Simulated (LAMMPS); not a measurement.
One boundary with several potentials: a symmetric tilt boundary about [001] in Si (diamond structure), boundary plane (810) of one grain on (8-10) of the other, Σ65.

Models:
- MEAM AlSiMgCuFe.meam: classical force field (static), pair style meam, file AlSiMgCuFe.meam (LAMMPS); Jelinek, Groh, Horstemeyer, Houze, Kim, Wagner, Moitra and Baskes, Phys Rev B, 85, 245102 (2012)
- MEAM Si_2.meam.spline: classical force field (static), pair style meam/spline, file Si_2.meam.spline (LAMMPS); Du, Lenosky, Hennig, Goedecker, Wilkins, Phys Stat Sol, 248, 2050 (2011)
- Si.tersoff: classical force field (static), pair style tersoff, file Si.tersoff (LAMMPS); Tersoff, Phys Rev B, 37, 6991 (1988)

| potential | energy | excess volume | lattice constant |
|---|---|---|---|
| MEAM AlSiMgCuFe.meam | 1.12 J/m² | 0.27 Å | 5.431 Å |
| MEAM Si_2.meam.spline | 0.714 J/m² | -0.30 Å | 5.431 Å |
| Si.tersoff | 0.341 J/m² | -0.09 Å | 5.431 Å |

Caution (rows MEAM AlSiMgCuFe.meam and Si.tersoff): the lowest energy was reached by only one start, so a lower structure may have been missed.
